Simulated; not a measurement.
## LaB6 with two functionals, biaxial strain −0.96 %, plane normal [001], relaxed out of plane

Take LaB$_{6}$ (space group Pm-3m, No. 221; a = 4.155 Å) as the base. Axes: x, y, z lie along the cube axes.

(Cell as relaxed with PBE.)

Levels (PAW): PBE (420 eV, spin-orbit coupling left out); PBEsol (420 eV, scalar-relativistic without spin-orbit coupling).

Each level relaxes its own structure.

| base | PBE | PBEsol |
|---|---|---|
| volume per atom | 10.25 Å³ | 10.06 Å³ |
| lattice parameter a | 4.155 Å | 4.130 Å |
| band gap | zero | zero |

Now apply this change: biaxial strain −0.96 %, plane normal [001], relaxed out of plane (Cartesian); in-plane vectors clamped, the third vector and the atoms free.

```csv
quantity,PBE,PBEsol
volume per atom,10.06 Å³,[?]
energy relative to the base (free energy F),+3.0 meV/atom,[?]
```

**Question.** Given the PBE results, estimate those of PBEsol.

**Answer.** 
- volume per atom, PBEsol: 9.88 Å³
- energy relative to the base (free energy F), PBEsol: +3.0 meV/atom

PBE's volume per atom lies 0.18 Å³ above PBEsol's (1.8 %); the two agree on the energy relative to the base. Neither level is exact; PBEsol is the comparison here, not a measurement.

Without a gap, meshes like the base's 11×11×11 leave anisotropic stresses uncertain by several tenths of a GPa, and small strain energies with them. Stability against distortions was not tested. The final runs are not spin-polarised. An odd electron count without spin: LaB6.
